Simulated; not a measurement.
Start from Fe$_{3}$Pt in the Cu3Au type structure (space group Pm-3m, No. 221; a = 3.6692 Å; ferromagnetic; relaxed with 0.1 eV smearing). Axes: x, y, z lie along the cube axes.

Method: PBEsol, scalar-relativistic without spin-orbit coupling.

A first run, uniaxial strain ε_yy = −2.00 %, gives secant values C11 ≈ 220 GPa and C12 ≈ 160 GPa from its stress. A second run applies biaxial strain +2.56 %, plane normal [001], relaxed out of plane.

Problem. What does linear elasticity predict for −ε⊥/ε∥ in the second run, and what does the run give?

Solution. Linear elasticity: 2 C12/C11 ≈ 1.45 with the rounded constants above. The run gives 1.51. The rounding of C11 and C12 alone can shift the prediction by as much as this difference, so its size doesn't measure the nonlinear terms at these strains.

Other magnetic orders, which the real material may have, were not ruled out. No phonon test of stability was made.
